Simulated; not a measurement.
Consider Ir in the fcc (Cu type) structure (space group Fm-3m, No. 225; a = 3.8716 Å; relaxed with 0.1 eV smearing). Axes: x, y, z lie along the cube axes.

All numbers come from plane-wave PAW DFT at the PBE level (unnamed code 420 eV), no spin-orbit coupling.

Strains are applied to the cell and any free atomic positions relax.

One change was made to it. Results:

The shortest interatomic distance shrinks by 0.0391 Å, from 2.738 Å to 2.698 Å; the energy increases by 9.5 meV/atom; the pressure (mean of the normal stresses, compression positive) goes from zero to 0.4 GPa.

Problem. What was done to the base?
(A) tensor shear ε_xy = +0.57 %
(B) tensor shear ε_xy = +1.43 %
(C) tensor shear ε_xy = +0.86 %

Solution. B, tensor shear ε_xy = +1.43 %. For comparison, the energy relative to the base in the other runs: tensor shear ε_xy = +0.57 % gives +1.5 meV/atom; tensor shear ε_xy = +0.86 % gives +3.4 meV/atom.

Whether these cells are dynamically stable was not tested. All final runs are without spin polarisation.
